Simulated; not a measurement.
Consider the following.

```yaml
crystal:
  lattice:
    - [-2.64788, 2.71213, 5.32231]
    - [2.77639, -2.71213, 5.38740]
    - [2.64788, 2.71213, -5.32231]
  atoms:
    - { symbol: Zn, position: [0.00251, 0.00030, 0.00286] }
    - { symbol: Zn, position: [0.75256, 0.24970, 0.50221] }
    - { symbol: Ge, position: [0.50110, 0.49960, 0.00068] }
    - { symbol: Ge, position: [0.25108, 0.75040, 0.50150] }
    - { symbol: P, position: [0.87272, 0.87288, 0.49659] }
    - { symbol: P, position: [0.12484, 0.62500, 0.99984] }
    - { symbol: P, position: [0.37371, 0.37712, 0.49985] }
    - { symbol: P, position: [0.62147, 0.12500, 0.99647] }
```

No spin polarisation.

Method: PBEsol, without spin-orbit coupling. Settings: 9×9×9 k-points, 0.05 eV Fermi–Dirac smearing.

Question: Predict the band gap and stress.

Answer: The band gap is 0.95 eV and the stress (xx, yy, zz, yz, xz, xy; compression positive) is (0.03, -0.01, 0.02, 0.00, -1.59, 0.00) GPa.

The cells carry an imposed strain or load. No phonon test of stability was made. The cell was made from ZnGeP2 in the chalcopyrite structure (space group I-42d, No. 122) by this change: tensor shear ε_xz = +1.20 %.
